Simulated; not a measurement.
The reference is RbBr in the rock salt structure (space group Fm-3m, No. 225; a = 6.8433 Å). Axes: x, y, z lie along the cube axes.

One thing is altered: tensor shear ε_xy = +1.14 % (engineering shear γ = 0.0228); the atoms relax in the strained cell.

Calculations: PBEsol/PAW, spin-orbit coupling left out.

Give the band edges at the high-symmetry points of the new zone, measured from its valence-band maximum.


| point | valence edge (eV) | conduction edge (eV) |
|---|---|---|
| Γ | 0.00 | 4.20 |
| X | -0.16 | 5.48 |
| F₂ | -0.32 | 6.27 |
| Σ₀ | -0.32 | 6.27 |
| Y₀ | -0.26 | 6.16 |
| U₀ | -0.26 | 6.16 |
| R | -0.39 | 6.67 |
| W | -0.37 | 6.96 |
| S | -0.35 | 6.66 |
| T | -0.18 | 5.48 |

The gap is 4.20 eV, direct at Γ.

No phonon test of stability was made. Labels are those of the standard path for the cell's own space group.
